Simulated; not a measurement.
How far PBE and r2SCAN part for SiC, biaxial strain +1.50 %, plane normal [110], relaxed out of plane

Start from SiC in the zinc blende structure (space group F-43m, No. 216; a = 4.380 Å). Axes: x, y, z lie along the cube axes.

(Cell as relaxed with PBE.)

Levels (PAW, earlier PAW set): PBE (420 eV, spin-orbit coupling left out); r2SCAN (500 eV, no SOC).

Each level relaxes its own structure.

| base | PBE | r2SCAN |
|---|---|---|
| volume per atom | 10.50 Å³ | 10.34 Å³ |
| lattice parameter a | 4.380 Å | 4.357 Å |
| band gap | 1.37 eV | 1.71 eV |

Now apply this change: tensile biaxial strain of 1.50 % in the plane normal to [110], as in epitaxy on a mismatched substrate; the out-of-plane cell vector and the atoms relax.

| quantity | PBE | r2SCAN |
|---|---|---|
| valence-band top at Γ (three highest levels, from the VBM) | 0.00, -0.15, -0.17 eV | … |
| out-of-plane strain | -0.40 % | … |
| shift of the gap caused by the change | -0.11 eV | … |

Question: What does r2SCAN give?

Answer: 
- valence-band top at Γ (three highest levels, from the VBM), r2SCAN: 0.00, -0.16, -0.17 eV
- out-of-plane strain, r2SCAN: -0.38 %
- shift of the gap caused by the change, r2SCAN: -0.12 eV

The two differ in detail. Neither level is exact; r2SCAN is the comparison here, not a measurement.

A biaxial case was relaxed in a doubled cell and then solved in the primitive one. Whether these cells are dynamically stable was not tested.
